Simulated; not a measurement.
Effective masses and thermopower of BaTiO3 (Amm2)

Given:

```
BaTiO3
1.0
    3.94984     0.00000     0.00000
    0.00000     2.82848     2.83873
    0.00000    -2.82848     2.83873
Ba Ti O
1 1 3
Direct
  0.00000   0.00365   0.00365
  0.50000   0.51645   0.51645
  0.50000   0.98141   0.49034
  0.50000   0.49034   0.98141
  0.00000   0.48804   0.48804
```

The numbers are results of r2SCAN, rigid bands (plane waves, PAW, scalar-relativistic), not measurements. Condition of this run: functional r2SCAN on the same cell. How the cell was made: cell and atoms relaxed with PBEsol.

| Item | Result |
|---|---|
| band gap | 2.56 eV |
| electron conductivity mass (300 K, dilute) | 0.60 (x), 1.56 (y), 1.20 (z) mₑ |
| hole conductivity mass (300 K, dilute) | 1.17 (x), 2.6 (y), 2.5 (z) mₑ |
| effective density of states N_c (300 K) | 2.4e19 cm⁻³ |
| effective density of states N_v (300 K) | 2.3e20 cm⁻³ |
| density-of-states mass, electrons | 0.96 mₑ |
| density-of-states mass, holes | 4.4 mₑ |
| Seebeck coefficient, n-type 1e19 cm⁻³, 300 K | -323 μV/K |
| Seebeck coefficient, p-type 1e19 cm⁻³, 300 K | 513 μV/K |

Rigid bands; masses and Seebeck coefficients take one relaxation time τ for all states and one kind of carrier; polarons and phonon drag are left out. Spin-orbit coupling is left out; where it splits the top of the valence band, N_v and the p-type Seebeck coefficient come out somewhat high without it. Geometry: cell and atoms relaxed with PBEsol.

BaTiO3 (Amm2) is not the form stable at room temperature and pressure; it is a metastable, high-pressure, high- or low-temperature or hypothetical form.
